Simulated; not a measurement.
**NaNbO₃ in the cubic perovskite structure (space group Pm-3m, No. 221; a model cell)**

```cif
data_NaNbO3
_chemical_formula_sum 'Na1 Nb1 O3'
_space_group_name_H-M_alt 'P 1'
_space_group_IT_number 1
_cell_length_a 3.94425
_cell_length_b 3.94425
_cell_length_c 3.94425
_cell_angle_alpha 90.000
_cell_angle_beta 90.000
_cell_angle_gamma 90.000
loop_
_space_group_symop_operation_xyz
  'x, y, z'
loop_
_atom_site_label
_atom_site_type_symbol
_atom_site_fract_x
_atom_site_fract_y
_atom_site_fract_z
_atom_site_occupancy
Na1 Na 0.00000 0.00000 0.00000 1
Nb1 Nb 0.50000 0.50000 0.50000 1
O1 O 0.00000 0.50000 0.50000 1
O2 O 0.50000 0.50000 0.00000 1
O3 O 0.50000 0.00000 0.50000 1
```

Computed with Kohn–Sham DFT with the PBEsol functional, run with PAW and 420 eV plane waves, no spin-orbit coupling. Γ-centred 8×8×8 mesh, Fermi–Dirac width 0.05 eV.

```yaml
volume_per_atom: 12.27 Å³
density: 4.44 g/cm³
band_gap: 1.64 eV, indirect, R → Γ
Lowest conduction-band minima above the VBM: Γ 1.64 eV
total_energy: -1531.769 eV/atom (σ→0; compares only within this code and set-up)
```

Gaps are read on the SCF mesh and a high-symmetry path. No phonon test of stability was made. Many cubic perovskites are stable only at high temperature; tilts and polar distortions were not tested.
